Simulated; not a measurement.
Levels about the gap of amorphous Al28O44Ti (73 atoms in a cell of 811 Å³, 3.09 g/cm³; zone centre alone, so wide bands show as single levels with stretches between that a denser mesh fills), at the geometry that PBE relaxed, where it gives 0.0 GPa on a denser mesh. The participation number counts the atoms over which a state spreads; weights are charges in smoothed Voronoi cells. The levels come from a single point, so bond lengths are those of that geometry. Method of the levels: PBE, scalar-relativistic without spin-orbit coupling. Sampling: the zone centre alone; Fermi-Dirac width 0.02 eV; no spin polarisation. At PBE the highest filled level is an O state at the top of the valence band, spread over about 10 atoms, and the lowest empty levels are 3d states localised on the Ti atom. The nearest widely spread levels lie 3.9 eV apart at the zone centre; the filled one of them is just below the range of the table.

A CHGNet melt-quench gave the starting glass, which DFT then relaxed. O atoms were pushed apart under 1.9 Å during the dynamics, to hinder bonds among them. The hot cell started wider than the set density and was brought back towards it in steps. It is the lowest in DFT energy of 2 quenches. It is a model cell: composition and starting density were chosen by hand, and all elements were melted together. No dispersion term was used. Its density started from a set value of 3.12 and ended at 3.09 g/cm³. Cooling (nominally 280 K/ps over its main leg) ran many orders faster than in experiment, which tends to leave more defects and strain. A cell of this size samples the disorder only roughly. Volume and shape were free in the relaxation.

```csv
"E - E(highest filled), eV",filling,participation number,largest on,weight O,weight Ti,weight Al
-0.44,filled,10.4,"O, 3 neighbours",0.95,0.00,0.05
-0.41,filled,8.5,"O, 2 neighbours",0.94,0.00,0.05
-0.31,filled,14.6,"O, 3 neighbours",0.95,0.00,0.05
-0.23,filled,8.6,"O, 3 neighbours",0.94,0.01,0.05
-0.18,filled,9.3,"O, 3 neighbours",0.95,0.00,0.04
-0.14,filled,4.4,"O, 3 neighbours",0.95,0.00,0.05
0.00,filled,10.4,"O, 3 neighbours",0.96,0.00,0.04
2.58,empty,1.9,"Ti, 6 neighbours",0.22,0.72,0.05
2.89,empty,1.8,"Ti, 6 neighbours",0.24,0.73,0.03
3.17,empty,2.2,"Ti, 6 neighbours",0.28,0.66,0.06
3.37,empty,50.1,"Ti, 6 neighbours",0.56,0.07,0.38
4.38,empty,2.5,"Ti, 6 neighbours",0.31,0.63,0.06
4.97,empty,3.1,"Ti, 6 neighbours",0.33,0.56,0.11
5.28,empty,19.0,"Al, 4 neighbours",0.55,0.04,0.40
```

Most localised among these is the empty level at +2.89 eV, on a Ti atom, which has 6 neighbours (O 1.88 Å, O 1.94 Å, O 1.97 Å, O 1.97 Å, O 1.98 Å, O 2.24 Å).
